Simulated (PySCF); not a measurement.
PySCF 2.14.0, WB97X/def2-svpd, df: tert-butanol (CC(C)(C)O), 15 atoms. The geometry is a generated start, not checked to be a minimum at this level.

```json
{
 "task": "energy",
 "method": "wb97x",
 "basis": "def2-svpd",
 "two_electron_scheme": "density fitting",
 "mol.max_memory": "3000 MB",
 "mf.max_cycle": "100",
 "mf.conv_tol": "1e-09 (default)",
 "mf.grids.level": "3 (default)",
 "basis_functions": "183",
 "grid_points": "168640"
}
```

```xyz
15

C     -0.1627    -1.3705    -0.4304
C     -0.1040     0.0108     0.2344
C     -0.6150     1.0799    -0.7393
C      1.3252     0.3283     0.6737
O     -0.8869     0.0150     1.4186
H      0.4764    -1.3962    -1.3087
H      0.1709    -2.1325     0.2699
H     -1.1814    -1.6043    -0.7364
H     -0.5981     2.0565    -0.2603
H      0.0083     1.1129    -1.6283
H     -1.6390     0.8621    -1.0428
H      1.9932     0.3409    -0.1822
H      1.6633    -0.4212     1.3841
H      1.3508     1.2981     1.1635
H     -1.8009    -0.1798     1.1843
```

With the defaults (mf.diis = true, mf.damp = 0, mf.diis_start_cycle = 1, mf.diis_space = 8, mf.level_shift = 0, mf.init_guess = minao, mf.DIIS = CDIIS) it converges in 12 Fock builds. One run each on 2 threads, 1 BLAS thread, with these changes:
- mf.damp = 0.7, mf.diis_start_cycle = 8
- mf.init_guess = sap
- mf.level_shift = 0.1 Hartree
- mf.DIIS = ADIIS
- mf.damp = 0.3, mf.diis_start_cycle = 4
- mf.diis_space = 12
- mf.diis = false
- mf.diis_space = 20
- mf.diis = false, mf.damp = 0.7, mf.diis_start_cycle = 999

Which runs fail or end elsewhere than the default run?

No convergence: mf.diis = false (the run ends without SCF convergence in 100 cycles). The rest reach the solution of the defaults.

| setting | Fock builds | end |
|---|---|---|
| the defaults | 12 | same solution |
| mf.diis_space = 12 | 12 | same solution |
| mf.level_shift = 0.1 Hartree | 12 | same solution |
| mf.damp = 0.3, mf.diis_start_cycle = 4 | 12 | same solution |
| mf.diis_space = 20 | 12 | same solution |
| mf.init_guess = sap | 14 | same solution |
| mf.DIIS = ADIIS | 15 | same solution |
| mf.damp = 0.7, mf.diis_start_cycle = 8 | 16 | same solution |
| mf.diis = false, mf.damp = 0.7, mf.diis_start_cycle = 999 | 36 | same solution |
| mf.diis = false | 101 | no convergence |
